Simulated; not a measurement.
A (2,2) armchair carbon nanotube, 8 atoms a period, stretched and compressed along its axis from its relaxed period of 2.591 Å, atoms relaxed at each length.

```
CELL_PARAMETERS angstrom
     14.00000     0.00000     0.00000
      0.00000    14.00000     0.00000
      0.00000     0.00000     2.59127
ATOMIC_POSITIONS crystal
  C  0.60032 0.49893 0.00000
  C  0.50107 0.60032 0.50000
  C  0.39968 0.50107 0.00000
  C  0.49893 0.39968 0.50000
  C  0.58635 0.55107 0.50000
  C  0.44893 0.58635 0.00000
  C  0.41365 0.44893 0.50000
  C  0.55107 0.41365 0.00000
```

Calculation: PBE (plane waves to 420 eV, PAW). Mesh 1×1×122. No spin polarisation. Isolated but for its images some 11 Å away. The tube keeps the symmetry and period of its start, so it need not be a minimum against all distortions. Buckling under compression is shut out by symmetry and the short period. Energies are free energies at a Fermi–Dirac width of 0.02 eV, from the unstrained cell. Tension counts as a positive force. At -3.0 % the force is tensile although the body is compressed: there the energy falls on further shortening.

| strain (%) | energy (meV a period) | axial force (nN) | PBE gap (eV) |
|---|---|---|---|
| -3.0 | +44 | +1.25 | 0.00 |
| -1.5 | +20 | -1.60 | 0.00 |
| 0.0 | 0 | 0.00 | 0.07 |
| +1.5 | ___ | ___ | ___ |
| +3.0 | ___ | ___ | ___ |

### Question
Complete the blanks.

### Answer

- +1.5, energy (meV a period): +35
- +1.5, axial force (nN): +2.91
- +1.5, PBE gap (eV): 0.23
- +3.0, energy (meV a period): +140
- +3.0, axial force (nN): +5.73
- +3.0, PBE gap (eV): 0.39
